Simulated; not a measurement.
**Converging the k-point mesh: TiAl (P4mm, 2 atoms in the cell)**

```yaml
crystal:
  lattice:
    - [3.16316, 0.00000, 0.00000]
    - [0.00000, 3.16316, 0.00000]
    - [0.00000, 0.00000, 3.16316]
  atoms:
    - { symbol: Ti, position: [0.00000, 0.00000, 0.01581] }
    - { symbol: Al, position: [0.50000, 0.50000, 0.50000] }
```

Method: PBEsol, default PAW files made with PBE (plane waves).

Base settings: basis.ecutwfc = 420 eV; kpoints.mp_grid.grid = 10 10 10; hamiltonian.xc = pbesol; hamiltonian.pseudopotentials = {kind: paw} (the program's default PAW files); scf.occupations.method = gaussian; scf.occupations.width = 0.1 eV.

The second cell is the first with its lattice scaled by 0.98.

Only quantities that move along the ladder and can be compared are tabulated.

The count of work is k-points × plane waves × bands × iterations; it is no time. Core times come from one kind of shared machine, to one figure; runs under 30 s give none.

The starting cell comes from a database of computed structures (which also holds hypothetical and non-ambient phases and stackings), without a prior relaxation at this level. Its lattice was rescaled by up to half a per cent. One atom was moved a little off its site on purpose. Spin polarisation is off. The program's pressure includes its estimate of the finite-basis (Pulay) stress.

Steps (kpoints.mp_grid.grid): 2 2 2; 3 3 3; 4 4 4; 5 5 5; 6 6 6; 7 7 7; 8 8 8; 9 9 9; 10 10 10; 11 11 11; 12 12 12; 13 13 13; 15 15 15; 17 17 17; 18 18 18; 20 20 20; 22 22 22; 25 25 25; 28 28 28; 31 31 31; 34 34 34.

Task: What is the coarsest kpoints.mp_grid.grid that holds the energy of the compressed cell less the first within 0.2 meV/atom of the last step, with all finer ones?

Result: 12 12 12, at 0.064 of the last step's count of work; the step before is off by 0.50 meV/atom.

Task: What is the coarsest kpoints.mp_grid.grid that holds the pressure within 1 GPa of the last step, with all finer ones?

Result: 5 5 5, at 0.0058 of the last step's count of work; the step before is off by 1.2 GPa.

Task: What is the coarsest kpoints.mp_grid.grid that holds the free energy within 0.5 meV/atom of the last step, with all finer ones?

Result: 15 15 15, at 0.094 of the last step's count of work; the step before is off by 0.68 meV/atom.

| kpoints.mp_grid.grid | free energy less the last step's (meV/atom) | energy of the compressed cell less the first (meV/atom) | pressure (GPa) | largest difference of a force vector from the last step's (eV/Å) | count of work / last | core time / last (rough) |
|---|---|---|---|---|---|---|
| 2 2 2 | -270.76 | 16.48 | -1.22 | 0.018 | 0.0019 | – |
| 3 3 3 | -3.98 | 19.89 | -0.45 | 0.001 | 0.0019 | – |
| 4 4 4 | -3.20 | 26.02 | 0.54 | 0.013 | 0.0058 | – |
| 5 5 5 | -1.05 | 18.55 | -0.59 | 0.005 | 0.0058 | – |
| 6 6 6 | -0.28 | 16.81 | -0.88 | 0.002 | 0.013 | – |
| 7 7 7 | -4.89 | 17.12 | -0.83 | 0.001 | 0.013 | – |
| 8 8 8 | 2.27 | 18.28 | -0.62 | 0.000 | 0.024 | – |
| 9 9 9 | 0.05 | 18.37 | -0.62 | 0.001 | 0.024 | – |
| 10 10 10 | -0.38 | 17.73 | -0.70 | 0.000 | 0.041 | – |
| 11 11 11 | 1.17 | 17.34 | -0.76 | 0.001 | 0.041 | – |
| 12 12 12 | 0.84 | 18.01 | -0.66 | 0.000 | 0.064 | – |
| 13 13 13 | -0.68 | 17.95 | -0.67 | 0.000 | 0.064 | – |
| 15 15 15 | 0.32 | 17.81 | -0.69 | 0.000 | 0.094 | – |
| 17 17 17 | -0.24 | 17.87 | -0.69 | 0.000 | 0.13 | – |
| 18 18 18 | -0.30 | 17.76 | -0.70 | 0.000 | 0.18 | – |
| 20 20 20 | 0.13 | 17.94 | -0.67 | 0.000 | 0.24 | – |
| 22 22 22 | -0.08 | 17.78 | -0.70 | 0.000 | 0.30 | – |
| 25 25 25 | -0.10 | 17.86 | -0.69 | 0.000 | 0.38 | 0.4 |
| 28 28 28 | -0.01 | 17.88 | -0.68 | 0.000 | 0.58 | 0.6 |
| 31 31 31 | 0.03 | 17.86 | -0.68 | 0.000 | 0.71 | 0.8 |
| 34 34 34 | 0.00 | 17.84 | -0.69 | 0.000 | 1.0 | 1 |

The energy difference between the two cells stays within 1 meV/atom of the last step's from 7 7 7 on, the total only from 12 12 12 on: much of the error is common to both cells and cancels.

Keys are those of the program.
